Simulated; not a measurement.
# BaF2, response to strain

The parent structure is BaF2 in the fluorite structure (space group Fm-3m, No. 225; a = 6.246 Å). Axes: x, y, z lie along the cube axes.

Strains are applied to the cell and any free atomic positions relax; under biaxial strain the out-of-plane vector relaxes too; under stress the whole cell relaxes.

Level of theory: PBE, PAW, 420 eV (no spin-orbit coupling).

Candidates:
(a) strain tensor (xx, yy, zz, yz, xz, xy) = (−0.99, +0.87, −0.57, −0.22, +0.04, +0.37) %
(b) isotropic strain −2.75 %
(c) isotropic strain +0.85 %
(d) biaxial strain −4.44 %, plane normal [110], relaxed out of plane
(e) uniaxial stress, 8 GPa tension along z

Before the change:

* **Band gap**: 6.73 eV

Order them by band gap, lowest first.

(e) uniaxial stress, 8 GPa tension along z (6.08 eV), (c) isotropic strain +0.85 % (6.61 eV), (a) strain tensor (xx, yy, zz, yz, xz, xy) = (−0.99, +0.87, −0.57, −0.22, +0.04, +0.37) % (6.74 eV), (d) biaxial strain −4.44 %, plane normal [110], relaxed out of plane (6.84 eV), (b) isotropic strain −2.75 % (7.10 eV)

Beyond what the load breaks, stability against distortions was not tested.
